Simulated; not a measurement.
**Σ29 (001) twist, annealed from start 2, in Si (diamond structure)**

Prepared with modified Tersoff potential of Kumagai et al. (Si.tersoff.mod) (LAMMPS): 40 ps at 1250 K, cooling over 40 ps and minimisation with the cell free along the normal, at the potential's lattice parameter; then scaled to the PBE one. Geometry as solved with PBE, support functions at accuracy medium on the grid of 420 eV (unnamed code).

```xyz
575
Lattice="20.83 0.00 0.00 0.00 20.83 0.00 0.00 0.00 28.40" Properties=species:S:1:pos:R:3 pbc="T T T"
Si    14.39     2.45     2.18
Si    17.78     3.29     1.39
Si     0.83     5.02     1.21
Si    18.45     1.31     2.38
Si    20.08     2.09     3.87
Si     1.39     0.94     1.09
Si     5.62     2.63     1.51
Si     7.83     3.48     1.26
Si    12.58     5.15    29.14
Si    16.17     6.39     1.31
Si    19.79     8.39     1.11
Si     5.80     0.46     2.36
Si     7.54     1.11     3.82
Si     9.21     1.90     2.42
Si    11.10     2.68     3.61
Si    12.20     2.93     1.52
Si    15.06     3.97     3.89
Si    16.91     4.85     2.85
Si    18.75     5.65     3.98
Si    20.43     6.53     2.54
Si     1.37     7.11     3.97
Si     3.33     5.63     1.28
Si     8.81     6.47    28.65
Si    11.11     6.75    28.22
Si    14.27     9.94     1.14
Si    19.48    11.60    27.37
Si     1.54    13.09     1.32
Si     1.02     2.87     2.45
Si     2.71     3.38     4.01
Si     4.47     4.21     2.74
Si     6.35     5.03     3.86
Si     8.20     5.52     2.38
Si    10.03     6.27     3.69
Si    11.98     6.88     2.36
Si    13.65     7.64     3.86
Si    15.42     8.33     2.45
Si    17.13     9.18     3.85
Si    18.92    10.02     2.55
Si    20.67    10.62     3.98
Si     0.91     8.79    28.27
Si     5.97    11.15     0.95
Si    10.45    12.16    29.04
Si    12.52    13.49     0.99
Si    17.02    15.08     0.85
Si     0.42    16.71     1.14
Si     3.21     7.63     2.55
Si     5.11     8.44     3.71
Si     6.89     9.34     2.19
Si     8.66     9.94     3.67
Si    10.62    10.63     2.44
Si    12.37    11.41     3.82
Si    14.30    12.15     2.18
Si    15.87    12.80     4.03
Si    18.43    11.83     1.11
Si    18.23    13.73     4.07
Si     4.22    14.54    27.48
Si     7.46    17.06     2.75
Si    11.22    17.54     1.06
Si    16.17    18.55     1.95
Si     3.63    18.16    27.53
Si     1.69    11.21     2.69
Si     3.47    11.95     4.01
Si     5.11    12.73     2.51
Si     6.86    13.50     3.89
Si     8.33    14.76     2.60
Si    10.37    14.88     3.84
Si    11.98    15.51     2.28
Si    13.93    16.13     3.54
Si    15.21    16.47     1.54
Si    17.75    17.76     3.66
Si    19.63    18.15     2.20
Si     0.37    19.21     3.73
Si     2.51    17.89     1.24
Si     6.31    20.11    28.73
Si    10.01     0.30     0.96
Si     0.40    14.83     2.52
Si     1.93    15.59     4.10
Si     3.72    14.22     1.33
Si     5.45    16.89     3.95
Si     6.96    17.82    29.02
Si     9.08    18.43     3.87
Si    10.75    19.33     2.45
Si    12.74    19.93     3.70
Si    14.68    20.57     2.41
Si    16.56     0.49     3.74
Si     2.17    19.94     2.41
Si     4.03    20.58     3.75
Si    12.02     0.94     5.01
Si    13.82     1.60     6.45
Si    15.79     2.22     5.24
Si    17.50     3.05     6.62
Si    19.33     3.81     5.30
Si     0.23     4.48     6.71
Si    18.14     1.24     7.96
Si    19.91     1.88     9.37
Si    20.66     0.19     5.19
Si     1.62     0.82     6.62
Si     3.41     1.51     5.25
Si     5.21     2.32     6.57
Si     6.96     3.05     5.11
Si     8.80     3.73     6.45
Si    10.63     4.47     5.10
Si    12.38     5.16     6.53
Si    14.21     5.79     5.19
Si    16.01     6.60     6.52
Si    17.87     7.41     5.25
Si    19.64     8.08     6.65
Si     5.90     0.50     7.95
Si     7.74     1.20     9.27
Si     9.51     1.96     7.85
Si    11.28     2.72     9.24
Si    13.12     3.39     7.89
Si    14.87     4.17     9.29
Si    16.70     4.85     7.93
Si    18.45     5.62     9.29
Si    20.33     6.31     8.03
Si     1.34     6.99     9.38
Si     1.98     5.23     5.30
Si     3.83     5.97     6.58
Si     5.67     6.74     5.26
Si     7.52     7.37     6.55
Si     9.26     8.08     5.05
Si    11.02     8.77     6.50
Si    12.85     9.50     5.17
Si    14.58    10.16     6.63
Si    16.37    10.88     5.31
Si    18.14    11.57     6.73
Si    19.80    12.37     5.29
Si     0.82    13.09     6.63
Si     0.90     2.62     8.00
Si     2.69     3.40     9.33
Si     4.49     4.12     7.93
Si     6.32     4.79     9.26
Si     8.13     5.50     7.88
Si     9.88     6.21     9.30
Si    11.67     6.96     7.91
Si    13.47     7.65     9.30
Si    15.29     8.34     7.96
Si    17.07     9.05     9.37
Si    18.90     9.78     8.07
Si    20.72    10.49     9.39
Si     0.62     8.85     5.34
Si     2.45     9.52     6.65
Si     4.27    10.14     5.23
Si     6.07    10.91     6.55
Si     7.80    11.67     5.10
Si     9.54    12.36     6.56
Si    11.30    13.08     5.15
Si    13.06    13.80     6.56
Si    14.79    14.54     5.16
Si    16.54    15.28     6.59
Si    18.23    15.89     5.10
Si    20.10    16.63     6.49
Si     3.12     7.70     8.01
Si     4.97     8.41     9.31
Si     6.77     9.13     7.94
Si     8.51     9.81     9.36
Si    10.26    10.53     7.91
Si    12.05    11.24     9.28
Si    13.84    12.00     7.94
Si    15.63    12.74     9.34
Si    17.37    13.47     7.93
Si    19.17    14.18     9.32
Si     2.69    13.75     5.36
Si     4.44    14.46     6.77
Si     6.16    15.18     5.38
Si     8.04    15.96     6.62
Si     9.85    16.68     5.26
Si    11.72    17.38     6.52
Si    13.45    18.05     4.99
Si    15.26    18.80     6.42
Si    17.19    19.52     5.15
Si    18.88    20.30     6.59
Si     1.64    11.30     7.99
Si     3.49    11.96     9.34
Si     5.30    12.64     7.99
Si     7.05    13.45     9.37
Si     8.81    14.16     7.95
Si    10.63    14.88     9.29
Si    12.41    15.60     7.93
Si    14.16    16.32     9.33
Si    15.93    17.09     7.96
Si    17.73    17.81     9.33
Si    19.52    18.45     7.93
Si     0.48    19.12     9.37
Si     1.09    17.46     5.23
Si     2.96    18.11     6.57
Si     4.76    18.81     5.17
Si     6.57    19.53     6.58
Si     8.35    20.23     5.21
Si    10.25     0.17     6.45
Si     0.11    14.92     7.93
Si     1.93    15.63     9.30
Si     3.73    16.35     7.98
Si     5.55    17.07     9.34
Si     7.34    17.77     7.98
Si     9.22    18.50     9.27
Si    10.97    19.21     7.83
Si    12.71    19.92     9.25
Si    14.48    20.61     7.81
Si    16.24     0.59     9.21
Si     2.29    19.86     8.01
Si     4.11    20.57     9.35
Si    11.92     0.91    10.57
Si    13.65     1.67    11.94
Si    15.52     2.38    10.64
Si    17.33     3.24    11.92
Si    19.13     3.78    10.53
Si     0.03     4.48    11.92
Si    17.94     1.48    13.28
Si    20.03     0.07    15.97
Si    20.52     0.04    10.78
Si     1.54     0.84    12.01
Si     3.33     1.55    10.62
Si     5.13     2.20    11.95
Si     6.98     2.97    10.64
Si     8.76     3.71    12.02
Si    10.62     4.47    10.73
Si    12.41     5.22    12.18
Si    14.17     5.92    10.75
Si    15.90     6.71    12.23
Si    17.76     7.31    10.82
Si    19.67     7.97    12.09
Si     5.87     0.49    13.39
Si     7.34     1.71    14.76
Si     9.40     1.97    13.50
Si    11.08     2.89    14.89
Si    13.00     3.35    13.51
Si    15.04     3.52    14.71
Si    16.62     4.87    13.51
Si    18.44     5.59    14.92
Si    20.29     6.16    13.48
Si     1.58     6.17    14.59
Si     2.00     5.18    10.76
Si     3.91     5.89    12.07
Si     5.66     6.59    10.66
Si     7.35     7.27    12.17
Si     9.15     7.96    10.72
Si    10.98     8.62    12.03
Si    12.76     9.43    10.67
Si    14.58    10.21    12.00
Si    16.39    10.90    10.66
Si    18.17    11.56    12.09
Si    19.90    12.31    10.63
Si     1.01    12.87    11.80
Si     0.71     2.68    13.20
Si     2.24     2.77    16.31
Si     7.33     0.52    16.93
Si     8.06     5.39    13.54
Si     9.96     5.88    14.90
Si     9.05     7.77    16.18
Si    11.70     6.99    13.65
Si    13.26     8.41    14.99
Si    15.23     8.60    13.58
Si    17.62     7.32    16.41
Si    19.03     9.73    13.47
Si     0.16    10.45    14.71
Si     0.68     8.74    10.81
Si     2.53     9.38    12.21
Si     4.21    10.15    10.72
Si     5.97    10.96    12.08
Si     7.78    11.62    10.70
Si     9.60    12.30    12.02
Si    11.34    13.04    10.62
Si    13.09    13.71    12.04
Si    14.91    14.54    10.72
Si    16.72    15.33    12.05
Si    18.53    16.01    10.71
Si    20.43    16.51    12.09
Si     3.30     7.58    13.66
Si     4.53     3.98    13.33
Si     6.64     9.16    13.47
Si     8.57     9.64    14.72
Si    10.28    10.42    13.32
Si    13.76    11.88    13.43
Si    15.42    13.02    14.69
Si    17.21     9.12    14.88
Si    17.34    13.43    13.32
Si    19.33    13.90    14.44
Si     2.77    13.84    10.58
Si     4.47    14.69    12.02
Si     6.33    15.31    10.70
Si     8.23    16.05    11.98
Si    10.01    16.71    10.63
Si    11.77    17.37    12.13
Si    13.42    18.13    10.66
Si    15.17    18.94    11.99
Si    16.93    19.65    10.59
Si    18.56    20.37    12.12
Si     1.87    11.33    13.35
Si     3.43    12.66    14.76
Si     5.24    12.88    13.28
Si     6.92    14.07    14.41
Si     8.91    14.17    13.25
Si    10.62    14.77    14.72
Si    12.47    15.46    13.47
Si    12.73    20.07    14.83
Si    16.28    17.35    13.31
Si    18.12    18.77    13.84
Si    20.07    17.60    14.17
Si     0.69    19.26    15.08
Si     1.30    17.38    10.76
Si     3.04    18.10    12.23
Si     4.83    18.80    10.80
Si     6.69    19.51    12.10
Si     8.46    20.25    10.69
Si    10.22     0.21    12.07
Si     0.35    14.57    13.17
Si     2.10    14.79    14.75
Si     3.77    16.37    13.81
Si     5.96    17.17    16.88
Si     7.54    17.77    13.49
Si     9.35    18.64    14.86
Si    11.04    19.25    13.39
Si    11.58     0.84    16.29
Si    14.39    20.77    13.30
Si    15.90     1.29    14.46
Si     2.29    20.00    13.48
Si     4.18    20.50    14.83
Si    10.43     8.85    17.94
Si    18.90     3.61    16.16
Si    12.11    13.12    15.67
Si    13.25    14.94    17.43
Si    19.79     2.01    14.64
Si     2.37     3.89    14.30
Si     5.04     8.57    15.13
Si     6.07    16.28    14.65
Si     8.37    16.63    17.40
Si     9.52    20.23    16.80
Si     7.76     5.62    19.94
Si     5.99     6.30    18.46
Si     6.69     7.91    16.89
Si     7.04     9.94    18.06
Si     8.31    11.20    16.48
Si     8.18    14.40    18.17
Si    10.18    16.72    15.93
Si     9.36    18.46    18.54
Si    13.37     1.47    17.91
Si    15.65     6.36    17.53
Si     1.77     9.38    16.17
Si     4.12    18.25    15.63
Si     5.72     2.19    17.70
Si    12.14    10.63    14.74
Si     0.24     2.91    17.51
Si     2.93     3.79    19.74
Si     1.44     6.12    16.94
Si     1.92     8.07    18.15
Si     3.77    10.52    15.92
Si     3.65    11.59    18.08
Si     4.63    13.39    16.88
Si     7.01    13.16    16.53
Si     4.79    15.46    18.09
Si     6.21    19.40    18.08
Si     3.79     1.08    16.72
Si    12.32     7.94    18.99
Si    17.99    10.85    16.36
Si    19.43    15.87    15.63
Si    20.29     5.03    17.67
Si    18.69     9.07    17.85
Si    19.88    12.13    15.90
Si    20.70    13.25    17.81
Si     0.63    15.20    16.67
Si     1.23    16.91    18.11
Si     2.13    18.65    16.84
Si     2.65    20.47    18.22
Si     3.12     4.53    17.52
Si     5.48     4.46    16.99
Si    14.15    14.98    15.20
Si    15.44    16.96    15.47
Si    14.04     8.25    17.34
Si    15.09    10.47    18.01
Si    16.15    12.24    16.80
Si    16.81    14.28    17.94
Si    17.37    16.26    16.75
Si    18.15    18.17    17.88
Si    18.03    19.71    16.03
Si    19.98     0.99    18.16
Si    12.14    17.02    17.28
Si     6.42     4.08    14.78
Si    10.73    11.09    16.78
Si    11.93    12.79    18.11
Si    13.78    18.52    16.35
Si    14.77    20.08    17.87
Si    16.38     0.50    16.57
Si    17.00     2.67    17.40
Si    15.00     3.96    17.08
Si     8.75     9.42    19.56
Si     9.37    11.42    20.68
Si     9.99    13.40    19.33
Si    10.76    15.25    20.62
Si    11.23    17.37    19.41
Si    18.69     3.50    20.76
Si    12.47    14.27    22.01
Si    13.25    16.09    23.35
Si     0.85     0.29    19.55
Si     1.51     2.17    20.80
Si     5.03     2.70    19.86
Si     3.18     5.71    21.06
Si     3.99     7.35    19.51
Si     4.72     9.14    21.00
Si     5.37    10.88    19.49
Si     5.83    12.80    20.80
Si     6.42    14.80    19.64
Si     7.11    16.71    20.88
Si     7.64    18.92    20.00
Si     8.06    20.27    22.02
Si     4.89     4.93    22.57
Si     5.54     6.62    24.11
Si     6.44     8.50    22.78
Si     7.06    10.59    23.92
Si     7.64    12.10    22.14
Si     8.34    13.97    23.35
Si     8.98    15.84    22.03
Si     9.76    17.51    23.41
Si    10.50    19.61    22.58
Si    17.56     6.11    23.36
Si    18.94     5.51    19.55
Si    20.19     7.11    20.74
Si    20.76     8.84    19.23
Si     0.80    10.63    20.57
Si     1.61    12.35    19.15
Si     2.18    14.20    20.57
Si     2.99    16.14    19.45
Si     3.69    17.93    20.86
Si     4.41    19.79    19.58
Si     4.93     0.73    21.09
Si     6.56     3.89    21.21
Si    12.73     9.65    20.66
Si    20.49     2.85    22.09
Si     0.35     4.61    23.46
Si     1.17     6.40    22.14
Si     1.87     8.26    23.43
Si     2.65     9.94    21.99
Si     3.17    11.77    23.44
Si     3.92    13.49    21.99
Si     4.62    15.28    23.34
Si     5.39    17.30    22.35
Si     6.41    19.13    23.55
Si     6.87     1.57    22.24
Si    13.82     7.70    24.09
Si    16.58     6.16    19.75
Si    16.47     8.27    20.89
Si    17.02     9.95    19.34
Si    17.95    11.92    20.49
Si    18.75    13.77    19.17
Si    19.29    15.71    20.48
Si    20.09    17.59    19.24
Si    20.81    19.30    20.78
Si    18.43     7.87    22.11
Si    19.16     9.67    23.38
Si    19.80    11.39    21.91
Si    20.45    13.24    23.27
Si     0.29    14.99    21.81
Si     0.95    16.72    23.27
Si     1.83    18.62    22.16
Si     2.56    20.35    23.72
Si     3.09     1.40    22.36
Si     3.99     3.10    23.76
Si    13.51    11.54    19.42
Si    14.27    13.41    20.67
Si    14.96    15.10    19.16
Si    15.54    17.11    20.44
Si    16.40    18.97    19.24
Si    17.15    20.78    20.58
Si    18.03     1.77    19.30
Si    14.56     9.00    22.16
Si    15.38    10.95    23.24
Si    16.18    12.74    21.90
Si    16.86    14.63    23.15
Si    17.42    16.46    21.78
Si    17.99    18.28    23.27
Si    18.91    20.07    21.99
Si    19.68     1.01    23.35
Si    12.10    19.03    20.83
Si    13.41     0.10    19.85
Si     7.73     7.74    20.93
Si    10.94    10.39    22.06
Si    11.67    12.31    23.23
Si    13.87    17.90    21.95
Si    14.35    19.73    23.36
Si    15.07     0.47    21.66
Si    16.03     2.43    22.62
Si    16.73     4.55    21.70
Si     6.26     6.08    26.44
Si     8.59    11.32    25.78
Si    10.00    13.07    24.76
Si    10.86    14.90    26.05
Si    11.49    16.79    24.78
Si    18.09     3.51    25.80
Si    12.86    14.61    27.34
Si    14.08    16.65    27.79
Si     0.59     0.28    24.84
Si     1.15     2.13    26.20
Si     2.06     3.88    24.91
Si     2.64     5.76    26.20
Si     3.53     7.56    24.96
Si     4.55     9.30    26.26
Si     4.96    11.19    24.90
Si     5.57    13.06    26.25
Si     6.42    14.51    24.61
Si     7.13    16.23    25.95
Si     8.03    18.10    24.89
Si     9.31    19.26    26.51
Si     4.38     5.14    27.60
Si     7.81     4.47    27.41
Si     6.69     8.37    26.64
Si     7.26    12.28    27.66
Si     8.68    13.78    28.84
Si     8.97    15.51    27.25
Si     9.19    17.61    28.21
Si    11.82     1.32    28.22
Si    16.35     5.12    26.48
Si    19.28     5.27    24.72
Si    20.09     7.10    26.02
Si    20.92     8.96    24.78
Si     2.33    12.04    27.57
Si     1.31    12.45    24.79
Si     2.11    14.27    26.33
Si     2.70    15.83    24.59
Si     3.04    18.07    25.14
Si     4.83    20.48    24.79
Si     7.04     2.26    26.56
Si     5.90     1.78    24.45
Si    13.35     9.49    25.69
Si    19.85     2.69    27.27
Si    19.48     4.50    28.66
Si     0.93     6.54    27.56
Si     4.02    10.45    28.25
Si     2.53     9.48     1.34
Si    20.40    13.52    28.38
Si     5.45    16.63    27.55
Si     8.23     0.24    27.70
Si    11.99     9.06     1.19
Si    15.94     6.92    24.93
Si    16.72     8.77    26.23
Si    17.26    10.34    24.56
Si    17.85    12.21    25.81
Si    18.63    14.03    24.58
Si    19.29    15.84    25.98
Si    19.89    17.57    24.52
Si    20.52    19.31    26.05
Si    17.83     6.10    28.06
Si    18.61     8.17    27.47
Si     0.62    10.61    26.49
Si    18.98    14.16     1.89
Si     0.37    15.64    27.35
Si     3.60    16.25     2.57
Si     1.33    17.74    26.59
Si     4.42    20.33    27.19
Si     2.92     1.35    27.65
Si     4.87     2.80    27.72
Si    13.48    11.62    24.56
Si    14.25    13.47    25.82
Si    15.12    15.29    24.58
Si    15.74    17.00    26.11
Si    16.18    18.98    24.76
Si    16.96     0.08    25.94
Si    17.61     1.75    24.33
Si    15.03    10.04    27.28
Si    16.26    12.83     0.77
Si    15.85    12.26    26.98
Si    17.63    16.54    27.48
Si    18.02    18.52    28.83
Si    18.76    20.15    27.34
Si    19.83     0.84    28.80
Si    11.62    18.94    25.85
Si    12.18    20.59    24.22
Si     8.02     8.70    28.53
Si    11.56     8.86    27.22
Si     9.70    10.25    27.56
Si    12.74    18.57    27.92
Si    13.68    20.69    28.55
Si    15.19     1.04    27.18
Si    14.85     4.97    28.37
Si    15.75     2.76    28.70
```
